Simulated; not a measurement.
Start of a relaxation of (AlP)7/(MgS)7 wurtzite (11-20) superlattice on MgS (AlP and MgS held in this type, which need not be the stable form):

```yaml
crystal:
  lattice:
    - [7.02254, 0.00000, 0.00000]
    - [0.00000, 6.49278, 0.00000]
    - [0.00000, 0.00000, 27.62573]
  atoms:
    - { symbol: Al, position: [0.00000, 0.00000, 0.00000] }
    - { symbol: P, position: [0.00000, 0.37600, 0.00000] }
    - { symbol: Al, position: [0.66667, 0.50000, 0.00000] }
    - { symbol: P, position: [0.66667, 0.87600, 0.00000] }
    - { symbol: Al, position: [0.50000, 0.00000, 0.06947] }
    - { symbol: P, position: [0.50000, 0.37600, 0.06947] }
    - { symbol: Al, position: [0.16667, 0.50000, 0.06947] }
    - { symbol: P, position: [0.16667, 0.87600, 0.06947] }
    - { symbol: Al, position: [0.00000, 0.00000, 0.13895] }
    - { symbol: P, position: [0.00000, 0.37600, 0.13895] }
    - { symbol: Al, position: [0.66667, 0.50000, 0.13895] }
    - { symbol: P, position: [0.66667, 0.87600, 0.13895] }
    - { symbol: Al, position: [0.50000, 0.00000, 0.20842] }
    - { symbol: P, position: [0.50000, 0.37600, 0.20842] }
    - { symbol: Al, position: [0.16667, 0.50000, 0.20842] }
    - { symbol: P, position: [0.16667, 0.87600, 0.20842] }
    - { symbol: Al, position: [0.00000, 0.00000, 0.27790] }
    - { symbol: P, position: [0.00000, 0.37600, 0.27790] }
    - { symbol: Al, position: [0.66667, 0.50000, 0.27790] }
    - { symbol: P, position: [0.66667, 0.87600, 0.27790] }
    - { symbol: Al, position: [0.50000, 0.00000, 0.34737] }
    - { symbol: P, position: [0.50000, 0.37600, 0.34737] }
    - { symbol: Al, position: [0.16667, 0.50000, 0.34737] }
    - { symbol: P, position: [0.16667, 0.87600, 0.34737] }
    - { symbol: Al, position: [0.00000, 0.00000, 0.41685] }
    - { symbol: P, position: [0.00000, 0.37600, 0.41685] }
    - { symbol: Al, position: [0.66667, 0.50000, 0.41685] }
    - { symbol: P, position: [0.66667, 0.87600, 0.41685] }
    - { symbol: Mg, position: [0.50000, 0.00000, 0.48828] }
    - { symbol: S, position: [0.50000, 0.37600, 0.48828] }
    - { symbol: Mg, position: [0.16667, 0.50000, 0.48828] }
    - { symbol: S, position: [0.16667, 0.87600, 0.48828] }
    - { symbol: Mg, position: [0.00000, 0.00000, 0.56166] }
    - { symbol: S, position: [0.00000, 0.37600, 0.56166] }
    - { symbol: Mg, position: [0.66667, 0.50000, 0.56166] }
    - { symbol: S, position: [0.66667, 0.87600, 0.56166] }
    - { symbol: Mg, position: [0.50000, 0.00000, 0.63504] }
    - { symbol: S, position: [0.50000, 0.37600, 0.63504] }
    - { symbol: Mg, position: [0.16667, 0.50000, 0.63504] }
    - { symbol: S, position: [0.16667, 0.87600, 0.63504] }
    - { symbol: Mg, position: [0.00000, 0.00000, 0.70842] }
    - { symbol: S, position: [0.00000, 0.37600, 0.70842] }
    - { symbol: Mg, position: [0.66667, 0.50000, 0.70842] }
    - { symbol: S, position: [0.66667, 0.87600, 0.70842] }
    - { symbol: Mg, position: [0.50000, 0.00000, 0.78181] }
    - { symbol: S, position: [0.50000, 0.37600, 0.78181] }
    - { symbol: Mg, position: [0.16667, 0.50000, 0.78181] }
    - { symbol: S, position: [0.16667, 0.87600, 0.78181] }
    - { symbol: Mg, position: [0.00000, 0.00000, 0.85519] }
    - { symbol: S, position: [0.00000, 0.37600, 0.85519] }
    - { symbol: Mg, position: [0.66667, 0.50000, 0.85519] }
    - { symbol: S, position: [0.66667, 0.87600, 0.85519] }
    - { symbol: Mg, position: [0.50000, 0.00000, 0.92857] }
    - { symbol: S, position: [0.50000, 0.37600, 0.92857] }
    - { symbol: Mg, position: [0.16667, 0.50000, 0.92857] }
    - { symbol: S, position: [0.16667, 0.87600, 0.92857] }
```

The numbers are results of PBE (plane waves to 420 eV, PAW), not measurements. No spin–orbit coupling. Its k-point mesh 4×4×1, Fermi–Dirac width 0.01 eV.

Held fixed: cell quantities a, b, angles; free forces relaxed under 0.02 eV/Å.

What does it relax into, and how much energy is released?

The energy falls by 0.578 eV, and the end has space group Pmc2_1, which the start had and the run cannot lower.

```yaml
crystal:
  lattice:
    - [7.02254, 0.00000, 0.00000]
    - [0.00000, 6.49278, 0.00000]
    - [0.00000, 0.00000, 27.54393]
  atoms:
    - { symbol: Al, position: [0.99607, 0.99187, 0.00274] }
    - { symbol: P, position: [0.98732, 0.35891, 0.00147] }
    - { symbol: Al, position: [0.67060, 0.49187, 0.00274] }
    - { symbol: P, position: [0.67934, 0.85891, 0.00147] }
    - { symbol: Al, position: [0.50557, 0.98409, 0.06982] }
    - { symbol: P, position: [0.48912, 0.35858, 0.06932] }
    - { symbol: Al, position: [0.16110, 0.48409, 0.06982] }
    - { symbol: P, position: [0.17755, 0.85858, 0.06932] }
    - { symbol: Al, position: [0.00236, 0.98495, 0.13883] }
    - { symbol: P, position: [0.99212, 0.35922, 0.13943] }
    - { symbol: Al, position: [0.66430, 0.48495, 0.13883] }
    - { symbol: P, position: [0.67455, 0.85922, 0.13943] }
    - { symbol: Al, position: [0.50186, 0.98505, 0.20842] }
    - { symbol: P, position: [0.49259, 0.35939, 0.20842] }
    - { symbol: Al, position: [0.16480, 0.48505, 0.20842] }
    - { symbol: P, position: [0.17408, 0.85939, 0.20842] }
    - { symbol: Al, position: [0.00236, 0.98495, 0.27802] }
    - { symbol: P, position: [0.99212, 0.35922, 0.27742] }
    - { symbol: Al, position: [0.66430, 0.48495, 0.27802] }
    - { symbol: P, position: [0.67455, 0.85922, 0.27742] }
    - { symbol: Al, position: [0.50557, 0.98409, 0.34702] }
    - { symbol: P, position: [0.48912, 0.35858, 0.34753] }
    - { symbol: Al, position: [0.16110, 0.48409, 0.34702] }
    - { symbol: P, position: [0.17755, 0.85858, 0.34753] }
    - { symbol: Al, position: [0.99607, 0.99187, 0.41410] }
    - { symbol: P, position: [0.98732, 0.35891, 0.41538] }
    - { symbol: Al, position: [0.67060, 0.49187, 0.41410] }
    - { symbol: P, position: [0.67934, 0.85891, 0.41538] }
    - { symbol: Mg, position: [0.50059, 0.00532, 0.48633] }
    - { symbol: S, position: [0.50875, 0.39158, 0.48587] }
    - { symbol: Mg, position: [0.16607, 0.50532, 0.48633] }
    - { symbol: S, position: [0.15791, 0.89158, 0.48587] }
    - { symbol: Mg, position: [0.99398, 0.01448, 0.56074] }
    - { symbol: S, position: [0.00533, 0.39457, 0.56186] }
    - { symbol: Mg, position: [0.67269, 0.51448, 0.56074] }
    - { symbol: S, position: [0.66134, 0.89457, 0.56186] }
    - { symbol: Mg, position: [0.49719, 0.01519, 0.63518] }
    - { symbol: S, position: [0.50283, 0.39602, 0.63434] }
    - { symbol: Mg, position: [0.16947, 0.51519, 0.63518] }
    - { symbol: S, position: [0.16384, 0.89602, 0.63434] }
    - { symbol: Mg, position: [0.99851, 0.01452, 0.70842] }
    - { symbol: S, position: [0.00170, 0.39551, 0.70842] }
    - { symbol: Mg, position: [0.66816, 0.51452, 0.70842] }
    - { symbol: S, position: [0.66497, 0.89551, 0.70842] }
    - { symbol: Mg, position: [0.49719, 0.01519, 0.78167] }
    - { symbol: S, position: [0.50283, 0.39602, 0.78250] }
    - { symbol: Mg, position: [0.16947, 0.51519, 0.78167] }
    - { symbol: S, position: [0.16384, 0.89602, 0.78250] }
    - { symbol: Mg, position: [0.99398, 0.01448, 0.85611] }
    - { symbol: S, position: [0.00533, 0.39457, 0.85499] }
    - { symbol: Mg, position: [0.67269, 0.51448, 0.85611] }
    - { symbol: S, position: [0.66134, 0.89457, 0.85499] }
    - { symbol: Mg, position: [0.50059, 0.00532, 0.93052] }
    - { symbol: S, position: [0.50875, 0.39158, 0.93098] }
    - { symbol: Mg, position: [0.16607, 0.50532, 0.93052] }
    - { symbol: S, position: [0.15791, 0.89158, 0.93098] }
```
